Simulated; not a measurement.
Candidates (primitive cells; geometry: relaxed with this functional, without spin-orbit coupling):
A. TaRh$_{3}$ (Pm-3m), a = b = c = 3.8459 Å, α = β = γ = 90.00°
B. YTl₃ (Pm-3m), a = b = c = 4.673 Å, α = β = γ = 90.00°
C. HfRh$_{3}$ (Pm-3m), a = b = c = 3.894 Å, α = β = γ = 90.00°

Problem. Put the candidates in order of electron-phonon coupling λ, lowest first, for PBEsol, DFPT electron-phonon coupling, linearised Boltzmann equation.

Solution. A (0.22), C (0.38), B (0.55)

Metals; harmonic phonons. Halving the electron mesh moves these values by up to 2 %; q meshes are mostly untested. Some of the runs warned that the eigensolver left states short of its tolerance. Spin-orbit coupling is left out.

Formula and space group known from diffraction (Crystallography Open Database), not checked to be the room-temperature form: HfRh3 (Pm-3m), TaRh3 (Pm-3m), YTl3 (Pm-3m). The missing spin-orbit coupling matters most for HfRh3 (Pm-3m), TaRh3 (Pm-3m), YTl3 (Pm-3m).
